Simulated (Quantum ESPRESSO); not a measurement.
A user runs Quantum ESPRESSO on a (001) slab of TaC (cut from a parent of space group no. 225; 8 atoms in the cell) and asks whether the run is sound. The aim is a self-consistent single point with DFT, PBE, plane waves, GBRV 1.5 ultrasoft (PBE) pseudopotentials.

Cell that was meant: a = 3.1039 Å, b = 4.3896 Å, c = 20.7016 Å, α = 90.00°, β = 90.00°, γ = 135.00°.

Part of the input:

```fortran
  ecutrho = 320
  occupations = 'smearing'
  smearing = 'gauss'
  degauss = 0.1
/
&electrons
  conv_thr = 1.0d-10
```

Log, with long lists cut:

```
     Message from routine setup:
     using ibrav=0 with symmetry is DISCOURAGED, use correct ibrav instead
     G-vector sticks info
   [... lines left out ...]
        k(    2) = (   0.0000000   0.1250000   0.0000000), wk =   0.1250000
        k(    3) = (   0.0000000   0.2500000   0.0000000), wk =   0.1250000
   [... 12 lines left out ...]

     Dense  grid:   130131 G-vectors     FFT dimensions: (  36,  48, 225)

     Smooth grid:    46073 G-vectors     FFT dimensions: (  24,  36, 160)

     Initial potential from superposition of free atoms

     starting charge      67.9954, renormalised to      68.0000

     negative rho (up, down):  3.771E-01 0.000E+00
     Self-consistent Calculation

     iteration #  1     ecut=    40.00 Ry     beta= 0.30

     negative rho (up, down):  3.773E-01 0.000E+00

     total energy              =    -613.94927010 Ry
     estimated scf accuracy    <       3.23726089 Ry

     iteration #  2     ecut=    40.00 Ry     beta= 0.30

     negative rho (up, down):  3.814E-01 0.000E+00

     total energy              =    -613.43412009 Ry
     estimated scf accuracy    <       1.63565713 Ry

     iteration #  3     ecut=    40.00 Ry     beta= 0.30

     negative rho (up, down):  3.902E-01 0.000E+00

     total energy              =    -613.74748409 Ry
     estimated scf accuracy    <       0.21497681 Ry

   [... 27 blocks of this kind left out ...]

     iteration # 31     ecut=    40.00 Ry     beta= 0.30

     negative rho (up, down):  3.988E-01 0.000E+00

     total energy              =    -613.75309635 Ry
     estimated scf accuracy    <          4.5E-10 Ry

     iteration # 32     ecut=    40.00 Ry     beta= 0.30

     negative rho (up, down):  3.988E-01 0.000E+00
     End of self-consistent calculation

     the Fermi energy is     6.6760 ev

!    total energy              =    -613.75309637 Ry
     estimated scf accuracy    <          7.3E-11 Ry
     smearing contrib. (-TS)   =      -0.19694158 Ry
     internal energy E=F+TS    =    -613.55615479 Ry

     convergence has been achieved in  32 iterations

     negative rho (up, down):  3.988E-01 0.000E+00

     Forces acting on atoms (cartesian axes, Ry/au):

     atom    1 type  1   force =     0.00000000    0.00000000   -0.04264804
     atom    2 type  1   force =     0.00000000    0.00000000   -0.05412079
     atom    3 type  1   force =     0.00000000    0.00000000    0.05412079
     atom    4 type  1   force =     0.00000000    0.00000000    0.04264804
   [... lines left out ...]
     Total force =     0.140300     Total SCF correction =     0.000041
   [... lines left out ...]

     negative rho (up, down):  3.988E-01 0.000E+00
          total   stress  (Ry/bohr**3)                   (kbar)     P=       17.83
   0.00022490   0.00000000   0.00000000           33.08        0.00        0.00
   0.00000000   0.00022490   0.00000000            0.00       33.08        0.00
   0.00000000   0.00000000  -0.00008626            0.00        0.00      -12.69

   JOB DONE.
```

Is anything amiss in this input, and did it matter?

The run is not sound. The fault is an energy in the wrong unit. A bare number is read in the key's own unit, and eV, Ry (13.6 eV) and Ha (27.2 eV) lie far apart, so the setting ends up far from the one that was meant. To fix it, convert the value to the unit that the key expects. The run converged in 32 iterations without an error; against the sound input the free energy goes down by 179 meV/atom and the largest force goes from 2.009 to 1.834 eV/Å.

The sound input it was made from differs as follows (other fixes are possible):
```diff
-  degauss = 0.1
+  degauss = 0.0073499
```

With that input, the run converged in 33 iterations: free energy E − TS -8349.1035 eV; Fermi level (on the code's own zero) 7.04 eV; pressure averaged over the cell with its vacuum 0.64 GPa; largest force (vector length) 2.009 eV/Å (DFT, PBE, plane waves, GBRV 1.5 ultrasoft (PBE) pseudopotentials).

On the sound input: the starting cell comes from a database of computed structures (which also holds hypothetical and non-ambient phases and stackings), without a prior relaxation at this level. The slab is cut from that crystal, and its faces are unrelaxed. Its lattice was rescaled in the plane by a random factor within 2.5 % of one. Spin polarisation is off. Forces in this geometry exceed 1 eV/Å.
